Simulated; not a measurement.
Take InAs in the zinc blende structure (space group F-43m, No. 216; a = 6.0869 Å) as the base.

One thing is altered: full substitution As → P, then cell and atoms are relaxed.

Levels (PAW): PBEsol (420 eV, no spin-orbit coupling); PBEsol+SOC (420 eV, with spin-orbit coupling).

The geometry is relaxed with PBEsol.

```
Item                                       Result
----------------------------  -------------------
PBEsol valence-band top at Γ  0.00, 0.00, 0.00 eV
PBEsol band gap                           0.57 eV
```

With PBEsol+SOC at the same geometry, the valence-band top at Γ (three highest Kramers pairs, from the VBM) becomes 0.00, 0.00, -0.10 eV (PBEsol: 0.00, 0.00, 0.00 eV); the hole mass (degenerate bands, along [100]) amounts to 0.063, 0.43 mₑ (at Γ); the band gap shrinks by 0.03 eV, from 0.57 eV to 0.54 eV. The threefold valence maximum splits by Δso ≈ 0.10 eV.

Single points use the geometry relaxed with PBEsol. Differences between runs with and without spin-orbit coupling are approximate. Effective masses come from finite differences of ±0.01 Å⁻¹. No phonon test of stability was made. The runs without spin-orbit coupling are not spin-polarised. The zero or small gap of InAs can change with the level of theory.
